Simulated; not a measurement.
The structure below was relaxed with PBEsol, PAW, 420 eV (spin-orbit coupling left out), earlier PAW set.

```yaml
crystal:
  lattice:
    - [4.17698, 0.00000, 0.00000]
    - [-2.08849, 3.61737, 0.00000]
    - [0.00000, 0.00000, 5.54290]
  atoms:
    - { symbol: Nb, position: [0.50000, 0.50000, 0.66667] }
    - { symbol: Nb, position: [0.00000, 0.50000, 0.33333] }
    - { symbol: Nb, position: [0.50000, 0.00000, 0.00000] }
    - { symbol: C, position: [0.75953, 0.87977, 0.33333] }
    - { symbol: C, position: [0.87977, 0.75953, 0.00000] }
    - { symbol: C, position: [0.12023, 0.87977, 0.66667] }
    - { symbol: C, position: [0.24047, 0.12023, 0.33333] }
    - { symbol: C, position: [0.12023, 0.24047, 0.00000] }
    - { symbol: C, position: [0.87977, 0.12023, 0.66667] }
```

Problem. Find the space group and the Wyckoff positions.

Solution. Space group P6₄22 (No. 181); a = b = 4.1770 Å, c = 5.5429 Å, α = β = 90.00°, γ = 120.00°

```json
[
 {"atom": "Nb", "site": "3c", "symmetry": "222", "x": "0.5000", "y": "0.0000", "z": "0.0000"},
 {"atom": "C", "site": "6i", "symmetry": "..2", "x": "0.1202", "y": "0.2405", "z": "0.0000"}
]
```

Problem. Describe the coordination.

Solution. The crystal has 9 atoms in its conventional cell. Conventional cell: a = 4.177 Å, b = 4.177 Å, c = 5.543 Å, α = 90.00°, β = 90.00°, γ = 120.00°. Nb is surrounded by 8 C at 2.262–2.321 Å and 2 C at 2.748 Å and 4 Nb at 2.788 Å. C is surrounded by 1 C at 1.740 Å, 2 C at 2.042 Å, 4 Nb at 2.262–2.321 Å and 1 Nb at 2.748 Å (no clear gap to further neighbours). (Neighbours: up to the widest gap in distance over summed covalent radii, below 1.35, at either atom; cation-cation and far metal-metal contacts left out.)

Whether these cells are dynamically stable was not tested. All final runs are without spin polarisation. An odd electron count without spin: NbC2. The cell was made from NbSi2 by this change: Si → C; the result is a hypothetical phase, not in the database extracts checked.
